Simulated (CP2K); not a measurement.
# How a calculation on TeMoWSeS2 (P3m1, 12 atoms in the cell) responds to its settings

```yaml
crystal:
  lattice:
    - [3.30614, 0.00000, 0.00000]
    - [-1.65307, 2.86320, 0.00000]
    - [0.00000, 0.00000, 38.08319]
  atoms:
    - { symbol: Te, position: [0.33333, 0.66667, 0.41915] }
    - { symbol: Te, position: [0.33333, 0.66667, 0.51962] }
    - { symbol: Mo, position: [0.00000, 0.00000, 0.46942] }
    - { symbol: Mo, position: [0.33333, 0.66667, 0.28169] }
    - { symbol: W, position: [0.00000, 0.00000, 0.09392] }
    - { symbol: W, position: [0.33333, 0.66667, 0.65793] }
    - { symbol: Se, position: [0.00000, 0.00000, 0.70225] }
    - { symbol: Se, position: [0.00000, 0.00000, 0.61355] }
    - { symbol: S, position: [0.00000, 0.00000, 0.32180] }
    - { symbol: S, position: [0.33333, 0.66667, 0.05364] }
    - { symbol: S, position: [0.33333, 0.66667, 0.13419] }
    - { symbol: S, position: [0.00000, 0.00000, 0.24158] }
```

Base run A: PBEsol, GPW, DZVP-MOLOPT-SR-GTH basis, GTH-PBE potentials (GTH_POTENTIALS) (CP2K), self-consistent single point.

Its settings: CUTOFF = 500 Ry; REL_CUTOFF = 50 Ry; SMEAR/METHOD = GAUSSIAN; SIGMA = 0.05 eV; KPOINTS/SCHEME = MONKHORST-PACK 5 5 1; XC_FUNCTIONAL = PBE:PBESOL; Te/BASIS_SET = DZVP-MOLOPT-SR-GTH-q6; Te/POTENTIAL = GTH-PBE-q6; Mo/BASIS_SET = DZVP-MOLOPT-SR-GTH-q14; Mo/POTENTIAL = GTH-PBE-q14; W/BASIS_SET = DZVP-MOLOPT-SR-GTH-q14; W/POTENTIAL = GTH-PBE-q14; Se/BASIS_SET = DZVP-MOLOPT-SR-GTH-q6; Se/POTENTIAL = GTH-PBE-q6; S/BASIS_SET = DZVP-MOLOPT-SR-GTH-q6; S/POTENTIAL = GTH-PBE-q6; METHOD = GPW; EPS_DEFAULT = 1e-10; NGRIDS = 5; SCF_GUESS = ATOMIC.

The cell holds a slab of four stacked layers (WS2, MoS2, MoTe2, WSe2) and a vacuum gap, so the pressure is an average over the whole cell, vacuum included, and not that of a bulk crystal. The starting cell comes from a database of computed structures (which also holds hypothetical and non-ambient phases and stackings), without a prior relaxation at this level. The 5 5 1 mesh misses the K point, where band edges of such layers often lie, so the true gap can be smaller than the gap on the mesh, or closed. Spin-orbit coupling is off. Spin polarisation is off. Values carry the incompleteness of an atom-centred basis. In A, D, E and F the potentials were made for another functional (PBE) than the one used; in B and C they match it.

A dash stands where there is no value to compare (another energy zero or no entropy term, no result, no spin, no clean gap, or a mesh too coarse for one). 

Runs:
- B: XC_FUNCTIONAL: PBE:PBESOL → PADE; Te/POTENTIAL: GTH-PBE-q6 → GTH-PADE-q6; Mo/POTENTIAL: GTH-PBE-q14 → GTH-PADE-q14; W/POTENTIAL: GTH-PBE-q14 → GTH-PADE-q14; Se/POTENTIAL: GTH-PBE-q6 → GTH-PADE-q6; S/POTENTIAL: GTH-PBE-q6 → GTH-PADE-q6 [LDA (Pade form)]
- C: XC_FUNCTIONAL: PBE:PBESOL → BLYP; Te/POTENTIAL: GTH-PBE-q6 → GTH-BLYP-q6; Mo/POTENTIAL: GTH-PBE-q14 → GTH-BLYP-q14; W/POTENTIAL: GTH-PBE-q14 → GTH-BLYP-q14; Se/POTENTIAL: GTH-PBE-q6 → GTH-BLYP-q6; S/POTENTIAL: GTH-PBE-q6 → GTH-BLYP-q6 [BLYP]
- D: XC_FUNCTIONAL: PBE:PBESOL → GGA_X_WC + GGA_C_PBE [Wu-Cohen GGA]
- E: XC_FUNCTIONAL: PBE:PBESOL → GGA_X_RPW86 + PW92; NON_LOCAL/TYPE: unset → LMKLL; NON_LOCAL/CUTOFF: unset → 100 Ry [vdW-DF2]
- F: XC_FUNCTIONAL: PBE:PBESOL → GGA_X_LV_RPW86 + PW92; NON_LOCAL/TYPE: unset → DRSLL; NON_LOCAL/CUTOFF: unset → 100 Ry [vdW-DF-cx]

```
run  pressure (GPa)  largest force (eV/Å)  gap on the mesh (eV)
---  --------------  --------------------  --------------------
A             -1.83                 0.313                 0.160
B             -4.90                 0.833                 0.169
C               [?]                 0.614                 0.147
D             -1.44                 0.267                 0.159
E              5.85                 0.915                     –
F               [?]                 0.208                 0.155
```

### Question
Fill in the missing entries.

### Answer

- C, pressure (GPa): 4.84
- F, pressure (GPa): -1.02

Left out of this page: 3 runs of the series held back from this collection.
